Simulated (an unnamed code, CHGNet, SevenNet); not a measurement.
**1T (CdI2-type) MgBr2: properties by level of theory**

```json
[
 {"level (code)": "CHGNet-r²SCAN", "lattice constant a (Å)": "3.868", "c axis length (Å)": "6.159"},
 {"level (code)": "SevenNet-0", "lattice constant a (Å)": "3.892", "c axis length (Å)": "7.485"},
 {"level (code)": "PBEsol (unnamed code)", "lattice constant a (Å)": "3.818", "c axis length (Å)": "6.609"},
 {"level (code)": "r²SCAN (unnamed code)", "lattice constant a (Å)": "3.852", "c axis length (Å)": "6.531"},
 {"level (code)": "HSE06 (unnamed code)", "lattice constant a (Å)": "3.854", "c axis length (Å)": "7.134"}
]
```

Caveats: the cell comes from a level without a dispersion term, which matters for the spacing of layers, chains or molecules (PBEsol, r²SCAN, HSE06); the machine-learned potentials learnt from such levels too (SevenNet-0 from PBE, CHGNet-r²SCAN from PBE and r²SCAN), and their layer spacings differ widely in the same 1T structure. The unnamed code's density-functional and Hartree–Fock values are scalar-relativistic unless marked +SOC, with PAW data made under PBE.

The computed numbers hold no vibrational or temperature effects.

The unnamed code is a program for electronic structure.
